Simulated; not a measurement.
Rock-salt ZnO (high-pressure phase) was calculated with PBE (plane waves, PAW).

Numerical settings: plane-wave cutoff 520 eV, 14×14×14 k mesh, Fermi–Dirac smearing 0.01 eV, scalar-relativistic PAW data made under PBE.

The cell is scaled about its equilibrium volume:

```
V (Å³/atom)  P (GPa)  direct gap at Γ (eV)  smallest gap on the k mesh (eV)
-----------  -------  --------------------  -------------------------------
9.534          11.78                 2.517                            1.042
9.737           7.41                 2.335                            0.943
9.940           3.50                 2.162                            0.848
10.142          0.00                 1.998                            0.757
10.345         -3.13                 1.843                            0.670
10.548         -5.94                 1.695                            0.588
10.751         -8.45                 1.554                            0.508
```

The fundamental gap (0.76 eV at the equilibrium volume, with added k points) lies elsewhere than Γ–Γ.

Note: the relaxation could not lower the start's symmetry, so the cell can be a saddle point above a distorted one.
